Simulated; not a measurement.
Starting geometry of a relaxation of a model of amorphous Zr₂₀O₄₃Ga₂, as a machine-learned potential (CHGNet) left it. It is a model cell: composition and starting density were chosen by hand, and all elements were melted together.

```
CELL_PARAMETERS angstrom
      9.40459     0.00000     0.00000
      0.00000     9.40459     0.00000
      0.00000     0.00000     9.40459
ATOMIC_POSITIONS crystal
  Zr 0.90370 0.54478 0.67863
  Zr 0.21742 0.93030 0.41577
  Zr 0.40423 0.69318 0.87330
  Zr 0.07377 0.54960 0.96534
  Zr 0.08388 0.90575 0.76926
  Zr 0.03800 0.63174 0.30308
  Zr 0.01716 0.26327 0.44075
  Zr 0.69000 0.23949 0.60923
  Zr 0.56820 0.62600 0.54544
  Zr 0.38565 0.55734 0.24568
  Zr 0.53513 0.32135 0.96181
  Zr 0.30451 0.43569 0.66831
  Zr 0.37598 0.07044 0.72083
  Zr 0.91140 0.93560 0.08479
  Zr 0.70726 0.87032 0.77947
  Zr 0.50632 0.96965 0.08074
  Zr 0.93397 0.23647 0.87987
  Zr 0.21171 0.15979 0.11022
  Zr 0.84453 0.89101 0.42823
  Zr 0.69505 0.66760 0.15271
  O  0.46659 0.28269 0.69983
  O  0.61803 0.04569 0.67354
  O  0.90669 0.74790 0.76959
  O  0.83175 0.12492 0.43827
  O  0.12421 0.12367 0.31201
  O  0.18577 0.73309 0.88088
  O  0.59350 0.47859 0.11329
  O  0.81802 0.68475 0.32989
  O  0.55396 0.67681 0.33239
  O  0.02313 0.93553 0.54935
  O  0.38550 0.14747 0.95775
  O  0.71041 0.84912 0.00884
  O  0.71348 0.95098 0.25170
  O  0.36740 0.08546 0.48996
  O  0.11242 0.48377 0.75178
  O  0.15827 0.11717 0.76658
  O  0.61132 0.67129 0.78516
  O  0.71104 0.47151 0.58497
  O  0.25061 0.72247 0.35523
  O  0.70163 0.80373 0.56266
  O  0.10720 0.98705 0.00896
  O  0.91108 0.28860 0.65182
  O  0.46596 0.72922 0.08586
  O  0.10041 0.31666 0.00196
  O  0.27120 0.89372 0.64048
  O  0.34357 0.98820 0.21034
  O  0.01622 0.61990 0.51824
  O  0.88689 0.45845 0.89225
  O  0.37771 0.63689 0.65389
  O  0.88384 0.01075 0.84608
  O  0.60191 0.24965 0.40105
  O  0.37758 0.47244 0.89496
  O  0.47260 0.91086 0.86246
  O  0.92828 0.67631 0.08471
  O  0.97503 0.41716 0.31140
  O  0.19081 0.56615 0.14658
  O  0.34392 0.32292 0.21469
  O  0.87807 0.15030 0.11074
  O  0.41986 0.46756 0.45129
  O  0.20809 0.31463 0.51812
  O  0.01354 0.86997 0.27696
  O  0.59440 0.16828 0.11232
  O  0.70561 0.26481 0.84708
  Ga 0.72464 0.16139 0.26055
  Ga 0.39870 0.26065 0.39772
```

Calculation: PBE, scalar-relativistic without spin-orbit coupling (plane waves to 420 eV, PAW). Sampling: the zone centre alone; Fermi-Dirac width 0.02 eV; no spin polarisation. The cell may change its volume and shape.

Bonds are counted up to Zr-Zr 3.41 Å, Zr-O 2.86 Å, Zr-Ga 3.05 Å, O-O 1.58 Å, O-Ga 2.26 Å, Ga-Ga 2.68 Å. Two cations that share two anions don't count as bonded, nor two that share one unless they lie closer than Zr-Zr 3.32 Å, Zr-Ga 2.96 Å, Ga-Ga 2.61 Å.

**Question.** What does the relaxation do?

**Answer.** The energy falls by 49 meV/atom in 25 steps, and the largest force component goes from 0.48 to 0.013 eV/Å. The calculation finished and met its thresholds. The volume changes by -2.4 %, to 812.1 Å³ (the energy change holds a step of up to some meV/atom where a fresh plane-wave basis is taken at the new cell). Stress components of up to 0.0 GPa stay. Mean coordination at one set of cut-offs (metal atoms count anions alone where O, N, F or Cl are present): Zr 6.50 to 6.80, O 3.26 to 3.40, Ga 5.00 to 5.00.

**Question.** How do the atoms move (Å, apart from the cell's own change and a common shift)?

**Answer.** 
```tsv
atom	dx	dy	dz
O55	0.49	0.25	1.31
O28	-0.36	-1.05	-0.36
O22	1.13	-0.15	-0.22
O47	-0.75	0.73	-0.21
Zr7	0.32	-0.36	0.66
O37	0.18	-0.03	0.78
Zr9	0.37	-0.04	-0.71
O49	0.63	0.03	-0.21
O60	0.53	-0.28	0.20
O29	-0.10	0.25	-0.55
O43	-0.51	0.05	-0.29
O45	0.13	-0.12	0.54
Zr19	0.06	0.26	0.48
O33	0.39	0.05	0.38
Zr20	-0.15	-0.26	-0.45
O24	0.22	0.42	-0.01
O53	0.28	0.21	-0.27
Zr6	-0.42	-0.10	-0.04
Zr3	-0.01	0.24	-0.35
O35	0.19	0.24	-0.29
O34	0.00	-0.39	-0.16
Zr13	-0.28	0.15	-0.26
O30	0.25	0.28	0.07
O56	-0.34	-0.15	0.08
Zr12	0.28	0.18	-0.17
O32	-0.18	0.18	0.27
O27	-0.31	-0.13	-0.10
Zr1	0.20	-0.11	-0.26
O41	-0.21	0.27	0.03
Zr10	-0.24	0.10	-0.20
O46	-0.27	-0.11	-0.12
O62	-0.21	-0.21	0.11
O36	-0.18	0.10	-0.23
Zr16	-0.22	-0.07	-0.20
O50	-0.04	-0.12	0.28
O59	0.14	0.05	-0.25
Zr15	0.16	-0.16	0.19
Zr2	-0.05	-0.15	-0.24
O58	-0.20	0.18	0.04
Zr14	-0.13	0.00	0.22
Zr17	-0.12	-0.02	0.22
O42	0.01	-0.04	0.25
O52	-0.04	0.09	-0.23
O40	-0.13	-0.17	0.09
O39	-0.06	-0.19	0.08
O51	-0.05	-0.16	0.12
Zr5	-0.06	0.00	0.20
O54	-0.11	0.16	-0.06
Zr11	-0.18	-0.08	-0.02
O26	-0.05	0.02	0.18
O31	-0.18	-0.02	-0.05
Ga65	0.06	-0.10	-0.14
O23	0.16	-0.01	-0.07
O21	0.14	-0.10	0.00
O38	0.16	-0.01	-0.02
Zr18	-0.12	0.08	0.04
O48	0.03	0.11	-0.09
Zr8	0.11	0.06	0.07
O25	-0.01	0.11	0.08
O44	-0.06	0.07	-0.10
O57	-0.09	-0.02	-0.09
Zr4	-0.03	0.03	-0.12
O63	-0.07	-0.02	0.10
Ga64	-0.07	0.02	0.06
O61	0.03	-0.07	0.05
```
